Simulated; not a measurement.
Here is the system:

```xyz
2
Lattice="0.0000 2.2742 2.2628 2.2742 0.0000 2.2628 2.2742 2.2742 0.0000" Properties=species:S:1:pos:R:3 pbc="T T T"
B      0.0000     0.0000     0.0000
P      1.1371     1.1371     1.1314
```

No spin polarisation.

Level of theory: PBE (PAW, spin-orbit coupling left out). k-mesh 12×12×12 (Γ-centred); smearing 0.05 eV (Fermi–Dirac).

### Question
Predict the hole mass, band gap and pressure.

### Answer
The hole mass is 0.34 mₑ along z, 0.25 mₑ across (at Γ) and the band gap is 1.17 eV. The pressure (mean of the normal stresses, compression positive) comes out as 0.82 GPa.

The cells carry an imposed strain or load. Masses are band curvatures over ±0.01 Å⁻¹ around the edge. Whether these cells are dynamically stable was not tested. The cell was made from BP in the zinc blende structure (space group F-43m, No. 216) by this change: uniaxial strain ε_zz = −0.50 %.
